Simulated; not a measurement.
Point defect Ti on the B site (Ti_B) in TiB2 (P6/mmm)

Method: PBE, PAW (plane waves to 420 eV). Set-up: 144-site cell; 4×4×4 Γ-centred k-points; start: the B site; no Hubbard U; energies good to tenths of an eV; the relaxation kept the symmetry of the starting site.

Neighbours after relaxation, in Å: of the Ti atom: B 2.02, B 2.02, B 2.02.

Formation energies E_f are those of the neutral cell. Chemical conditions: B-rich (Δμ(B) = 0.00 eV, Δμ(Ti) = -3.20 eV; only phases computed here count, gases as isolated molecules at 0 K); Ti-rich (Δμ(B) = -1.50 eV, Δμ(Ti) = -0.20 eV, bounded by Ti3B4 (Immm); only phases computed here count, gases as isolated molecules at 0 K). Reference phases: B: alpha boron, Ti: hcp Ti.

| charge | moment (μB) | point group | largest move off a lattice site (Å) | E_f, B-rich (eV) | E_f, Ti-rich (eV) |
|---|---|---|---|---|---|
| 0 | not spin-polarised | D3h | 0.26 | 12.46 | 7.96 |

Point groups are those of the whole cell at tolerances of 0.03 and 0.1 Å ("near" where only the looser one holds); none is given for unsettled states.

All states together cost about 2.0 core-hours (a rough figure).
